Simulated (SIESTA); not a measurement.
Worked example: self-consistent single point of Au (Fm-3m, 1 atom in the cell) in SIESTA.

Method: GGA PBEsol, numerical atomic orbitals DZP, PseudoDojo PBEsol standard norm-conserving potentials (rewritten from UPF to PSML) (SIESTA).

The change in words: lattice scaled by 0.98; kgrid.MonkhorstPack: 8 8 8 → 7 7 7; ElectronicTemperature: 0.1 eV → 0.05 eV. Reference geometry:
```yaml
crystal:
  lattice:
    - [0.00000, 2.03388, 2.03388]
    - [2.03388, 0.00000, 2.03388]
    - [2.03388, 2.03388, 0.00000]
  atoms:
    - { symbol: Au, position: [0.00000, 0.00000, 0.00000] }
```

Reference input (self-consistent single point, DFT, GGA PBEsol, numerical atomic orbitals DZP, PseudoDojo PBEsol standard norm-conserving potentials (rewritten from UPF to PSML)): XC.functional = GGA; XC.authors = PBEsol; potentials = PseudoDojo PBEsol standard; PAO.BasisSize = DZP; PAO.EnergyShift = 0.01 Ry; MeshCutoff = 300 Ry; kgrid.MonkhorstPack = 8 8 8; OccupationFunction = FD; ElectronicTemperature = 0.1 eV; MaxSCFIterations = 150; SCF.Mixer.Method = Pulay; SCF.Mixer.Weight = 0.2. This run's input differs from it in these lines:

```diff
@@ -11,5 +11,5 @@
 %block LatticeVectors
-     0.000000000    3.843476170    3.843476170
-     3.843476170    0.000000000    3.843476170
-     3.843476170    3.843476170    0.000000000
+     0.000000000    3.766605891    3.766605891
+     3.766605891    0.000000000    3.766605891
+     3.766605891    3.766605891    0.000000000
 %endblock LatticeVectors
@@ -26,8 +26,8 @@
 %block kgrid.MonkhorstPack
-    8   0   0  0.0
-    0   8   0  0.0
-    0   0   8  0.0
+    7   0   0  0.0
+    0   7   0  0.0
+    0   0   7  0.0
 %endblock kgrid.MonkhorstPack
 OccupationFunction           FD
-ElectronicTemperature        0.1 eV
+ElectronicTemperature        0.05 eV
```

Output, abridged:

```
        iscf     Eharris(eV)        E_KS(eV)     FreeEng(eV)     dDmax    Ef(eV) dHmax(eV)
   scf:    1    -4002.284902    -4007.511833    -4007.515770  1.941668  0.525755 10.899770
   scf:    2    -4011.123330    -4009.467218    -4009.470286  0.403245 -0.440950  6.170396
   scf:    3    -4010.773118    -4010.365905    -4010.367317  0.444477 -1.385883  0.069871
   scf:    4    -4010.365756    -4010.365840    -4010.367243  0.004770 -1.423891  0.043083
   scf:    5    -4010.365978    -4010.365948    -4010.367394  0.003335 -1.454429  0.001649
   scf:    6    -4010.365947    -4010.365948    -4010.367393  0.000313 -1.452272  0.004712
   scf:    7    -4010.365953    -4010.365950    -4010.367394  0.000327 -1.452894  0.000217
mix: Pulay -- inversion failed, > SVD [rank/size] 3 / 6
   scf:    8    -4010.365950    -4010.365950    -4010.367394  0.000013 -1.452866  0.000021
SCF Convergence by DM+H criterion
max |DM_out - DM_in|         :     0.0000127204
max |H_out - H_in|      (eV) :     0.0000212024
SCF cycle converged after 8 iterations

Using DM_out to compute the final energy and forces

siesta: E_KS(eV) =            -4010.3660

siesta: E_KS - E_eggbox =     -4010.3660

siesta: Atomic forces (eV/Ang):
     1   -0.000000    0.000000   -0.000000
   Tot   -0.000000    0.000000   -0.000000
   Max    0.000000
   Res    0.000000    sqrt( Sum f_i^2 / 3N )
   Max    0.000000    constrained

Stress tensor Voigt[x,y,z,yz,xz,xy] (kbar):     -130.53     -130.53     -130.53       -0.12       -0.12       -0.12
(Free)E + p*V (eV/cell)    -4009.0771
Target enthalpy (eV/cell)    -4010.3674

siesta: Program's energy decomposition (eV):
siesta: FreeEng =     -4010.367394

siesta: Stress tensor (static) (eV/Ang**3):
   [... lines left out ...]
siesta: Cell volume =         15.837402 Ang**3
siesta:         130.53229373        130.53229373  kBar
   [... lines left out ...]
               5dz2    5dxz    5dx2-y2
   1 19.000   2.013   1.558  -0.495   1.999   1.999   1.999   0.237   0.237
              0.237   1.676   1.676   1.732   1.676   1.732   0.143   0.143

              0.147   0.143   0.147

mulliken: Qtot =       19.000

Mulliken Atomic Populations:
Atom #   charge [q] valence [e]  Species
     1    -0.000000   19.000000  Au
 Total    -0.000000
```

The run converged in 8 iterations. Against the reference run the free energy goes down by 49.9 meV/atom and the pressure goes from 0.55 to 13.05 GPa. The fall in energy is a numerical artefact, not the effect of compression: with positive pressure at both volumes, compression alone should raise the energy. The k-mesh changed between the runs, and so did the real-space grid, from 30 to 24 points along each axis (an actual cutoff of 451 against 301 Ry), since the same MeshCutoff gives a different grid in the smaller cell. Energies for comparing volumes need converged meshes.

The starting cell has typed, rounded lattice constants, without a prior relaxation at this level. Its lattice was rescaled by up to half a per cent. For this run, on top of that: lattice scaled by 0.98. Values carry the incompleteness of an atom-centred basis. With a pressure of about 13 GPa the cell is away from its equilibrium volume at this level.
